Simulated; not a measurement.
**Defect calculation: Si on the S site in monolayer 1H WS2**

All values below come from PBE, PAW (plane waves to 420 eV). Cell: 48 sites, 4×4×1 repeats of a cell of 3 atoms; final energies on a 3×3×1 Γ-centred mesh. Site at the start: the S site. These values are not converged in cell size to better than tenths of an eV.  Spin–orbit coupling is left out, which matters for these heavy elements. Each state is the lowest found from its start.

Formation energies E_f are those of the neutral cell. Chemical conditions: S-rich (Δμ(S) = 0.00 eV, Δμ(Si) = -2.07 eV, bounded by SiS2 (Ibam); only phases computed here count, gases as isolated molecules at 0 K); W-rich (Δμ(S) = -1.26 eV, Δμ(Si) = -0.51 eV, bounded by tetragonal WSi2; only phases computed here count, gases as isolated molecules at 0 K). Reference phases: S: S8 molecule in a box, Si: silicon.

| charge | moment (μB) | point group | largest move off a lattice site (Å) | E_f, S-rich (eV) | E_f, W-rich (eV) | above the lowest spin state (eV) |
|---|---|---|---|---|---|---|
| 0 | not spin-polarised | C3v | 0.19 | 5.86 | 3.05 | 0.00 |
| 0 | 0.0 | C3v | 0.19 | 5.86 | 3.05 | 0.00 |

Point groups are those of the whole cell at tolerances of 0.03 and 0.1 Å ("near" where only the looser one holds); none is given for unsettled states.

Starting moments that weren't kept: charge 0 began with 2 μB and ended with 0.0.

All states together cost about 2.3 core-hours (a rough figure).
